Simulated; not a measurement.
Results of PBEsol (PAW) for CdCO₃ (R-3c, No. 167).

Numerical settings: plane-wave cutoff 500 eV, 10×10×10 k mesh, gaussian smearing 0.02 eV, scalar-relativistic PAW data made under PBE.

Computed at the level's own relaxed cell.

Predict the volume per atom, lattice parameter a, c axis length and band gap.


volume per atom: 11.41 Å³/atom
lattice parameter a: 4.942 Å
c axis length: 16.188 Å
band gap: 2.80 eV (on the SCF k mesh)

Spin–orbit coupling is not included.

Computing time: around 4 core-minutes (rough).
